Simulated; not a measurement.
Mo2C (Pbcn, No. 60) was calculated with PBEsol (plane waves, PAW).

Settings: plane-wave cutoff 520 eV, 12×10×12 k mesh (along the axes of the cell as run), Fermi–Dirac smearing of a width set by the program, no spin polarisation, scalar-relativistic PAW data made under PBE.

Computed at the level's own relaxed cell.

Elastic tensor (GPa, Voigt notation, ions relaxed):

```
  483.3   234.8   240.2     0.0     0.0     0.0
  234.8   521.6   181.9     0.0     0.0     0.0
  240.2   181.9   520.5     0.0     0.0     0.0
    0.0     0.0     0.0   155.7     0.0     0.0
    0.0     0.0     0.0     0.0   179.4     0.0
    0.0     0.0     0.0     0.0     0.0   196.4
```

### Question
Work out the Voigt, Reuss and Hill averages of the bulk and shear moduli, Young's modulus and Poisson's ratio from the printed constants.

### Answer
K_V = [C11 + C22 + C33 + 2(C12 + C13 + C23)]/9 = [1525.4 + 2 × 656.9]/9 = 315.5 GPa. G_V = [1525.4 − 656.9 + 3 × 531.5]/15 = 164.2 GPa. From the compliances S = C⁻¹, K_R = 315.4 and G_R = 159.6 GPa. Hill means: K = 315.4, G = 161.9 GPa. E = 9KG/(3K + G) = 415 GPa, ν = (3K − 2G)/(6K + 2G) = 0.28, K/G = 1.95.
